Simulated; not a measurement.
A structure of Pd 3C slid on a slip plane off equilibrium:

```
CELL_PARAMETERS angstrom
      2.78810     0.00000     0.00000
     -1.39405     2.41457     0.00000
      1.11524     0.00000    20.48827
ATOMIC_POSITIONS crystal
  Pd 0.00000 0.00000 0.00000
  Pd 0.28889 0.66667 0.11111
  Pd 0.57778 0.33333 0.22222
  Pd 0.86667 0.00000 0.33333
  Pd 0.15556 0.66667 0.44444
  Pd 0.44444 0.33333 0.55556
  Pd 0.73333 0.00000 0.66667
  Pd 0.02222 0.66667 0.77778
  Pd 0.31111 0.33333 0.88889
```

Method: PBE (plane waves to 420 eV, PAW). No spin–orbit coupling. Its k-point mesh 21×21×3, Fermi–Dirac width 0.05 eV.

**Question.** What forces act on the atoms (eV/Å, in the order given)?

**Answer.** 
```csv
atom,Fx,Fy,Fz
Pd1,-0.222,-0.585,1.274
Pd2,0.012,0.006,0.038
Pd3,0.000,0.011,0.008
Pd4,-0.003,-0.003,0.006
Pd5,0.000,0.000,0.000
Pd6,0.003,0.003,-0.006
Pd7,0.000,-0.011,-0.008
Pd8,-0.012,-0.006,-0.038
Pd9,0.222,0.585,-1.274
```
